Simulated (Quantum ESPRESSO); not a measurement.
**Quantum ESPRESSO run on GeF₂ (P2_12_12_1, 12 atoms in the cell): self-consistent single point**

Method: LDA (PW92), PseudoDojo standard norm-conserving (LDA) pseudopotentials (plane waves; Quantum ESPRESSO).

Input as run:

```fortran
&control
   calculation = 'scf'
   prefix = 'GeF2'
   outdir = './tmp/'
   pseudo_dir = './'
   tprnfor = .true.
   tstress = .true.
/
&system
   ibrav = 0
   nat = 12
   ntyp = 2
   ecutwfc = 85
   occupations = 'smearing'
   smearing = 'fermi-dirac'
   degauss = 0.0036749
/
&electrons
   conv_thr = 1.0e-11
   mixing_beta = 0.3
/
ATOMIC_SPECIES
Ge    72.6300  Ge.upf
F     18.9984  F.upf
CELL_PARAMETERS angstrom
   4.6916000000     0.0000000000     0.0000000000
   0.0000000000     5.0020900000     0.0000000000
   0.0000000000     0.0000000000     8.0701800000
ATOMIC_POSITIONS crystal
Ge    0.2580200000    0.9879400000    0.6241500000
Ge    0.2419800000    0.0120600000    0.1241500000
Ge    0.7580200000    0.5120600000    0.3758500000
Ge    0.7419800000    0.4879400000    0.8758500000
F     0.3997400000    0.7470200000    0.7818800000
F     0.1002600000    0.2529800000    0.2818800000
F     0.8997400000    0.7529800000    0.2181200000
F     0.6002600000    0.2470200000    0.7181200000
F     0.9648000000    0.1167100000    0.9717300000
F     0.5352000000    0.8832900000    0.4717300000
F     0.4648000000    0.3832900000    0.0282700000
F     0.0352000000    0.6167100000    0.5282700000
K_POINTS automatic
3 3 2  0 0 0
```

Log, with long lists cut:

```
     Message from routine setup:
     using ibrav=0 with symmetry is DISCOURAGED, use correct ibrav instead
     G-vector sticks info
     --------------------
     sticks:   dense  smooth     PW     G-vecs:    dense   smooth      PW
     Sum        2263    2263    615               135171   135171   19141

     bravais-lattice index     =            0
     lattice parameter (alat)  =       8.8658  a.u.
     unit-cell volume          =    1278.0631 (a.u.)^3
     number of atoms/cell      =           12
     number of atomic types    =            2
     number of electrons       =       112.00
     number of Kohn-Sham states=           67
     kinetic-energy cutoff     =      85.0000  Ry
     charge density cutoff     =     340.0000  Ry
     scf convergence threshold =      1.0E-11
     mixing beta               =       0.3000
     number of iterations used =            8  plain     mixing
     Exchange-correlation= SLA  PW   NOGX NOGC
                           (   1   4   0   0   0   0   0)

     crystal axes: (cart. coord. in units of alat)
               a(1) = (   1.000000   0.000000   0.000000 )
               a(2) = (   0.000000   1.066180   0.000000 )
               a(3) = (   0.000000   0.000000   1.720134 )

     reciprocal axes: (cart. coord. in units 2 pi/alat)
               b(1) = (  1.000000  0.000000  0.000000 )
               b(2) = (  0.000000  0.937928  0.000000 )
               b(3) = (  0.000000  0.000000  0.581350 )

     ./Ge.upf
     Pseudo is Norm-conserving + core correction, Zval = 14.0
     Using radial grid of 1524 points,  6 beta functions with:

     ./F.upf
     Pseudo is Norm-conserving + core correction, Zval =  7.0
     Using radial grid of  824 points,  5 beta functions with:

     atomic species   valence    mass     pseudopotential
     Ge               14.00    72.63000     Ge( 1.00)
     F                 7.00    18.99840     F ( 1.00)

      4 Sym. Ops. (no inversion) found ( 3 have fractional translation)

   Cartesian axes

     site n.     atom                  positions (alat units)
         1        Ge     tau(   1) = (   0.2580200   1.0533219   1.0736215  )
         2        Ge     tau(   2) = (   0.2419800   0.0128581   0.2135546  )
         3        Ge     tau(   3) = (   0.7580200   0.5459481   0.6465123  )
         4        Ge     tau(   4) = (   0.7419800   0.5202319   1.5065792  )
         5        F      tau(   5) = (   0.3997400   0.7964578   1.3449383  )
         6        F      tau(   6) = (   0.1002600   0.2697222   0.4848713  )
         7        F      tau(   7) = (   0.8997400   0.8028122   0.3751956  )
         8        F      tau(   8) = (   0.6002600   0.2633678   1.2352625  )
         9        F      tau(   9) = (   0.9648000   0.1244339   1.6715057  )
        10        F      tau(  10) = (   0.5352000   0.9417461   0.8114387  )
        11        F      tau(  11) = (   0.4648000   0.4086561   0.0486282  )
        12        F      tau(  12) = (   0.0352000   0.6575239   0.9086951  )

     number of k points=     8  Fermi-Dirac smearing, width (Ry)=  0.0037
                       cart. coord. in units 2pi/alat
        k(    1) = (   0.0000000   0.0000000   0.0000000), wk =   0.1111111
        k(    2) = (   0.0000000   0.0000000  -0.2906751), wk =   0.1111111
        k(    3) = (   0.0000000   0.3126426   0.0000000), wk =   0.2222222
        k(    4) = (   0.0000000   0.3126426  -0.2906751), wk =   0.2222222
        k(    5) = (   0.3333333   0.0000000   0.0000000), wk =   0.2222222
        k(    6) = (   0.3333333   0.0000000  -0.2906751), wk =   0.2222222
        k(    7) = (   0.3333333   0.3126426   0.0000000), wk =   0.4444444
        k(    8) = (   0.3333333   0.3126426  -0.2906751), wk =   0.4444444

     Dense  grid:   135171 G-vectors     FFT dimensions: (  54,  60,  90)

     Initial potential from superposition of free atoms

     starting charge     111.9973, renormalised to     112.0000

     Self-consistent Calculation

     iteration #  1     ecut=    85.00 Ry     beta= 0.30
     Davidson diagonalization with overlap
     ethr =  1.00E-02,  avg # of iterations =  2.1

     total energy              =   -1107.34651583 Ry
     estimated scf accuracy    <       1.28894116 Ry

     iteration #  2     ecut=    85.00 Ry     beta= 0.30
     Davidson diagonalization with overlap
     ethr =  1.15E-03,  avg # of iterations =  2.0

     total energy              =   -1107.53590777 Ry
     estimated scf accuracy    <       0.08284813 Ry

     iteration #  3     ecut=    85.00 Ry     beta= 0.30
     Davidson diagonalization with overlap
     ethr =  7.40E-05,  avg # of iterations =  3.2

     total energy              =   -1107.53781061 Ry
     estimated scf accuracy    <       0.02241312 Ry

   [... 9 blocks of this kind left out ...]

     iteration # 13     ecut=    85.00 Ry     beta= 0.30
     Davidson diagonalization with overlap
     ethr =  2.40E-13,  avg # of iterations =  2.2

     total energy              =   -1107.53917081 Ry
     estimated scf accuracy    <          8.0E-11 Ry

     iteration # 14     ecut=    85.00 Ry     beta= 0.30
     Davidson diagonalization with overlap
     ethr =  1.00E-13,  avg # of iterations =  2.0

     End of self-consistent calculation

          k = 0.0000 0.0000 0.0000 ( 16889 PWs)   bands (ev):

   -20.3521 -20.3475 -20.3267 -20.3189 -20.2877 -20.1423 -20.1157 -20.0489
   -19.9654 -19.9636 -19.9629 -19.9621 -19.8974 -19.8956 -19.8951 -19.8908
   -19.8702 -19.8656 -19.8645 -19.8612 -19.2802 -18.8411 -18.7198 -18.1327
   -18.0537 -18.0437 -18.0327 -17.9684  -5.6259  -4.7290  -4.3592  -2.4824
    -2.0716  -1.9938  -1.6935  -1.5808  -1.0755  -0.9195  -0.7109  -0.6981
    -0.5842  -0.5017  -0.4946  -0.2518  -0.0543  -0.0107   0.1809   0.2400
     0.5512   0.5662   0.5675   0.6759   0.7416   2.2358   2.4587   3.4381
     8.0863   8.3373   8.4485   8.5894   8.7973   8.8577  10.0998  10.7054
    11.0233  11.1562  11.2634

          k = 0.0000 0.0000-0.2907 ( 16932 PWs)   bands (ev):

   -20.3487 -20.3487 -20.3333 -20.3333 -20.2215 -20.2215 -20.0665 -20.0665
   -19.9642 -19.9642 -19.9627 -19.9627 -19.8976 -19.8976 -19.8925 -19.8925
   -19.8684 -19.8684 -19.8624 -19.8624 -19.1368 -19.1368 -18.3817 -18.3817
   -18.0493 -18.0493 -17.9675 -17.9675  -5.3697  -5.3697  -3.2744  -3.2744
    -2.2283  -2.2283  -1.3302  -1.3302  -0.9291  -0.9291  -0.8554  -0.8554
    -0.7043  -0.7043  -0.2165  -0.2165   0.1185   0.1185   0.1468   0.1468
     0.3103   0.3103   0.6565   0.6565   1.4917   1.4917   3.0879   3.0879
     8.1185   8.1185   8.5281   8.5281   9.5735   9.5735   9.6648   9.6648
    10.4185  10.4185  11.9479

   [... 6 blocks of this kind left out ...]

     the Fermi energy is     6.2029 ev

!    total energy              =   -1107.53917081 Ry
     estimated scf accuracy    <          3.1E-12 Ry
     smearing contrib. (-TS)   =      -0.00000000 Ry
     internal energy E=F+TS    =   -1107.53917081 Ry

     The total energy is F=E-TS. E is the sum of the following terms:
     one-electron contribution =    -611.08567449 Ry
     hartree contribution      =     370.61729223 Ry
     xc contribution           =    -257.59123978 Ry
     ewald contribution        =    -609.47954877 Ry

     convergence has been achieved in  14 iterations

     Forces acting on atoms (cartesian axes, Ry/au):

     atom    1 type  1   force =     0.00663908   -0.00587639   -0.00104699
     atom    2 type  1   force =    -0.00663908    0.00587639   -0.00104699
     atom    3 type  1   force =     0.00663908    0.00587639    0.00104699
     atom    4 type  1   force =    -0.00663908   -0.00587639    0.00104699
     atom    5 type  2   force =     0.00105932   -0.00027962    0.00271285
     atom    6 type  2   force =    -0.00105932    0.00027962    0.00271285
     atom    7 type  2   force =     0.00105932    0.00027962   -0.00271285
     atom    8 type  2   force =    -0.00105932   -0.00027962   -0.00271285
     atom    9 type  2   force =     0.00125921    0.00156970   -0.00169042
     atom   10 type  2   force =    -0.00125921   -0.00156970   -0.00169042
     atom   11 type  2   force =     0.00125921   -0.00156970    0.00169042
     atom   12 type  2   force =    -0.00125921    0.00156970    0.00169042

     Total force =     0.019511     Total SCF correction =     0.000002

          total   stress  (Ry/bohr**3)                   (kbar)     P=      -22.74
  -0.00015507   0.00000000   0.00000000          -22.81        0.00        0.00
   0.00000000  -0.00016793   0.00000000            0.00      -24.70        0.00
   0.00000000   0.00000000  -0.00014070            0.00        0.00      -20.70

   JOB DONE.
```

The run converged in 14 iterations.

The starting cell comes from a database of computed structures (which also holds hypothetical and non-ambient phases and stackings), without a prior relaxation at this level.

Cost on one core of a shared machine: roughly 3 min.
